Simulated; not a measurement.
The reference is BAs (space group P4_2/mnm, No. 136; a = 5.8892 Å, c = 3.3894 Å; a hypothetical phase, not in the database extracts checked). Axes: x, y, z lie along a, b, c of the conventional cell.

(Cell as relaxed with PBE.)

Levels (PAW): PBE (420 eV, without spin-orbit coupling); PBEsol (420 eV, no SOC).

Each level relaxes its own structure.

```json
[
 {"base": "volume per atom", "PBE": "14.69 Å³", "PBEsol": "14.32 Å³"},
 {"base": "lattice parameter a", "PBE": "11.129 bohr", "PBEsol": "11.031 bohr"},
 {"base": "band gap", "PBE": "0.80 eV", "PBEsol": "0.61 eV"}
]
```

Perturbation: uniaxial stress, 3 GPa compression along z, with the cell and atoms free to relax against it.

| quantity | PBE | PBEsol |
|---|---|---|
| valence-band top at Γ (three highest levels, from the VBM) | 0.00, 0.00, -0.17 eV | … |
| secant Young's modulus along z | 310 GPa | … |
| volume per atom | 14.59 Å³ | … |
| smallest direct gap | 1.39 eV | … |
| band gap | 0.79 eV | … |

Q: What does PBEsol give?

A: 
- valence-band top at Γ (three highest levels, from the VBM), PBEsol: 0.00, 0.00, -0.19 eV
- secant Young's modulus along z, PBEsol: 330 GPa
- volume per atom, PBEsol: 14.22 Å³
- smallest direct gap, PBEsol: 1.29 eV
- band gap, PBEsol: 0.60 eV

PBE's secant Young's modulus along z lies slightly below PBEsol's; PBE's volume per atom lies 0.37 Å³ above PBEsol's (2.6 %); PBE's smallest direct gap lies 0.10 eV above PBEsol's; PBE's band gap lies 0.19 eV above PBEsol's. Neither level is exact; PBEsol is the comparison here, not a measurement.

Load acts through the strain it causes; cell and atoms are relaxed under it. Beyond what the load breaks, stability against distortions was not tested.
